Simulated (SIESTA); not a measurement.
## A short convergence ladder for CdTe (R3m, 2 atoms in the cell)

```yaml
crystal:
  lattice:
    - [0.00000, 3.24972, 3.24972]
    - [3.24972, 0.00000, 3.24972]
    - [3.24972, 3.24972, 0.00000]
  atoms:
    - { symbol: Cd, position: [0.00444, 0.00444, 0.00444] }
    - { symbol: Te, position: [0.25000, 0.25000, 0.25000] }
```

Base method: SIESTA with GGA PBE, numerical atomic orbitals DZP, PseudoDojo PBE standard norm-conserving potentials (rewritten from UPF to PSML).

Base settings: XC.functional = GGA; XC.authors = PBE; potentials = PseudoDojo PBE standard; PAO.BasisSize = DZP; PAO.EnergyShift = 0.005 Ry; MeshCutoff = 350 Ry; kgrid.MonkhorstPack = 7 7 7; OccupationFunction = FD; ElectronicTemperature = 0.05 eV; MaxSCFIterations = 150.

**The width of Fermi-Dirac smearing**

The mesh stays at the base's, so the ladder's end is converged at best in this setting alone.

Only quantities that move along the ladder and can be compared are tabulated.

| ElectronicTemperature | free energy less the last step's (meV/atom) | pressure (GPa) | largest difference of a force vector from the last step's (eV/Å) |
|---|---|---|---|
| 1 eV | -370.93 | 4.78 | 0.026 |
| 0.5 eV | -28.59 | 2.34 | 0.006 |
| 0.2 eV | -0.42 | 1.91 | 0.000 |
| 0.1 eV | -0.01 | 1.89 | 0.000 |
| 0.02 eV | 0.00 | 1.89 | 0.000 |

Widest ElectronicTemperature that holds the pressure within 0.1 GPa of the last step, with all finer ones: 0.2 eV; the step before is off by 0.46 GPa.

Widest ElectronicTemperature that holds the forces within 0.02 eV/Å of the last step, with all finer ones: 0.5 eV; the step before is off by 0.026 eV/Å.

Widest ElectronicTemperature that holds the free energy within 2 meV/atom of the last step, with all finer ones: 0.2 eV; the step before is off by 29 meV/atom.

On the base run: the starting cell has typed, rounded lattice constants, without a prior relaxation at this level. Its lattice was rescaled by up to half a per cent. One atom was moved a little off its site on purpose. Values carry the incompleteness of an atom-centred basis.
